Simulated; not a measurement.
**(SrTiO3)5/(KTaO3)2 cubic perovskite (001) superlattice on KTaO3 (untilted, as the cell's symmetry holds it, where a distortion can lie lower)**

A (001) superlattice of 5 unit cells of SrTiO3 and 2 of KTaO3 (both in the cubic perovskite type), in-plane lattice that of KTaO3; the cell holds Sr5O21Ti5K2Ta2 (untilted, as the cell's symmetry holds it, where a distortion can lie lower).

The numbers are results of PBE (plane waves to 420 eV, PAW), not measurements. Scalar-relativistic, without spin–orbit coupling; the runs are not spin-polarised. Its k-point mesh 9×9×2, Fermi–Dirac width 0.05 eV.

- period: 27.64 Å
- in-plane lattice vector: 4.025 Å
- strain of bulk SrTiO3 held on this lattice, in plane and along the normal: +2.24 %, then -1.30 %

```
CELL_PARAMETERS angstrom
      4.02460     0.00000     0.00000
      0.00000     4.02460     0.00000
      0.00000     0.00000    27.63566
ATOMIC_POSITIONS crystal
  Sr 0.00000 0.00000 0.00442
  O  0.50000 0.50000 0.99852
  Ti 0.50000 0.50000 0.07256
  O  0.50000 0.00000 0.06939
  O  0.00000 0.50000 0.06939
  Sr 0.00000 0.00000 0.14410
  O  0.50000 0.50000 0.13990
  Ti 0.50000 0.50000 0.21418
  O  0.50000 0.00000 0.21065
  O  0.00000 0.50000 0.21065
  Sr 0.00000 0.00000 0.28518
  O  0.50000 0.50000 0.28131
  Ti 0.50000 0.50000 0.35557
  O  0.50000 0.00000 0.35199
  O  0.00000 0.50000 0.35199
  Sr 0.00000 0.00000 0.42668
  O  0.50000 0.50000 0.42271
  Ti 0.50000 0.50000 0.49667
  O  0.50000 0.00000 0.49313
  O  0.00000 0.50000 0.49313
  Sr 0.00000 0.00000 0.56875
  O  0.50000 0.50000 0.56408
  Ti 0.50000 0.50000 0.63645
  O  0.50000 0.00000 0.63239
  O  0.00000 0.50000 0.63239
  K  0.00000 0.00000 0.70464
  O  0.50000 0.50000 0.70877
  Ta 0.50000 0.50000 0.77838
  O  0.50000 0.00000 0.78176
  O  0.00000 0.50000 0.78176
  K  0.00000 0.00000 0.85199
  O  0.50000 0.50000 0.85549
  Ta 0.50000 0.50000 0.92589
  O  0.50000 0.00000 0.92984
  O  0.00000 0.50000 0.92984
```
